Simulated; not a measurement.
A structure of Co, three planes-slab on hcp Ru, six planes-slab (a run towards one local minimum of the spacing) (facing atoms over hollows or bridges; layers strained to one cell; started ferromagnetic) off equilibrium:

```xyz
9
Lattice="2.6801 0.0000 0.0000 -1.3401 2.3210 0.0000 0.0000 0.0000 35.0900" Properties=species:S:1:pos:R:3 pbc="T T T"
Ru     0.0000     1.5474     9.0000
Ru     1.3400     0.7737    11.1680
Ru     0.0000     1.5474    13.3360
Ru     1.3400     0.7737    15.5040
Ru     0.0000     1.5474    17.6720
Ru     1.3400     0.7737    19.8400
Co     0.0000     1.5474    22.0900
Co     1.3400     0.7737    24.0900
Co     0.0000     1.5474    26.0900
```
Starting moments (μB, in the order of the record's atoms Ru Ru Ru Ru Ru Ru Co Co Co): 0.0 0.0 0.0 0.0 0.0 0.0 1.7 1.7 1.7.

All values below come from PBE+D3(BJ) (plane waves to 420 eV, PAW). Scalar-relativistic, without spin–orbit coupling; the geometry lies near a switch of the D3 term's coordination numbers. Its k-point mesh 18×18×1, Fermi–Dirac width 0.05 eV. A dipole correction is on.

Problem. What forces act on the atoms (eV/Å, in the order given)?

Solution. 
| atom | Fx | Fy | Fz |
|---|---|---|---|
| Ru1 | 0.000 | 0.000 | 0.896 |
| Ru2 | 0.000 | 0.000 | -0.459 |
| Ru3 | 0.000 | 0.000 | -0.288 |
| Ru4 | 0.000 | 0.000 | 0.195 |
| Ru5 | 0.000 | 0.000 | 0.409 |
| Ru6 | 0.000 | 0.000 | 0.361 |
| Co7 | 0.000 | 0.000 | -0.465 |
| Co8 | 0.000 | 0.000 | 0.272 |
| Co9 | 0.000 | 0.000 | -0.921 |
